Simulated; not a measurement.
We consider SiS2 (I-42d, No. 122, 6 atoms in the cell; start mp-7583; a measured phase of this formula has another space group), described by PBE0 (plane waves, PAW).

Settings: plane-wave cutoff 460 eV, 6×6×6 k mesh, Fermi–Dirac smearing 0.01 eV, scalar-relativistic PAW data made under PBE.

Cell (relaxed at this level):

```cif
data_S8Si4
_chemical_formula_sum 'Si4 S8'
_space_group_name_H-M_alt 'I-42d'
_space_group_IT_number 122
_space_group_name_Hall 'I -4 2bw'
_cell_length_a 5.58065
_cell_length_b 5.58065
_cell_length_c 8.67097
_cell_angle_alpha 90.000
_cell_angle_beta 90.000
_cell_angle_gamma 90.000
loop_
_atom_site_label
_atom_site_type_symbol
_atom_site_symmetry_multiplicity
_atom_site_Wyckoff_symbol
_atom_site_fract_x
_atom_site_fract_y
_atom_site_fract_z
_atom_site_occupancy
Si1 Si 4 a 0.00000 0.00000 0.00000 1
S1 S 8 d 0.25000 0.28531 0.37500 1
```
(The calculation used a cell of 6 atoms; values per cell refer to that cell.)

Question: What does this level give for the band gap and smallest direct gap on the k points sampled?

Answer: 
- band gap = 4.99 eV (indirect)
- smallest direct gap on the k points sampled = 5.11 eV

Note: the relaxation could not lower the start's symmetry, so the cell can be a saddle point above a distorted one.

A start named mp-… is a Materials Project structure, which need not be a measured phase.
